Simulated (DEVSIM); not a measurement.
System: TiN/La2O3/n-Ge capacitor, at 300 K.

| layer (left to right) | material | thickness (nm) | Nd (cm⁻³) |
|---|---|---|---|
| 1 | La2O3 | 7.40 | - |
| 2 | Ge | 3500 | 2.9e16 |

Metal gate on the left, work function 4.7 eV. Fixed charge at the semiconductor interface 0 cm⁻² (in units of +e); no interface traps.

This is a model device: material constants are rounded textbook-type values typed into the input, and sizes, dopings and lifetimes were drawn at random. Values at 300 K; Nc and Nv go as T^1.5, mobilities as T to minus their exponent, the gap by Varshni's rule with the affinity fixed.

```
parameter         La2O3        Ge
----------------  -----  --------
gap (eV)            5.8     0.664
affinity (eV)       1.8         4
permittivity         27        16
Nc (cm⁻³)             -   1.04e19
Nv (cm⁻³)             -      6e18
Varshni α (eV/K)      -  0.000477
Varshni β (K)         -       235
```

DEVSIM, 1D Poisson equation in equilibrium, Boltzmann statistics, complete ionisation; no quantum confinement or tunnelling. Metal contacts follow the ideal Schottky-Mott rule: no Fermi-level pinning, no interface dipoles.

The temperature was swept, all else fixed.

```
temperature (K)  threshold voltage (band bending 2φF) (V)  minimum of the low-frequency capacitance (μF/cm²)  flat-band voltage (V)
---------------  ----------------------------------------  -------------------------------------------------  ---------------------
250                                                  0.10                                             0.0971                   0.58
300                                                  0.15                                              0.113                   0.55
350                                                  0.20                                              0.139                   0.52
400                                                  0.26                                              0.186                   0.48
450                                                  0.31                                              0.267                   0.45
500                                                  0.36                                              0.412                   0.43
```

From the first row to the last the threshold voltage (band bending 2φF) goes from 0.10 to 0.36. From the first row to the last the minimum of the low-frequency capacitance goes from 0.0971 to 0.412.
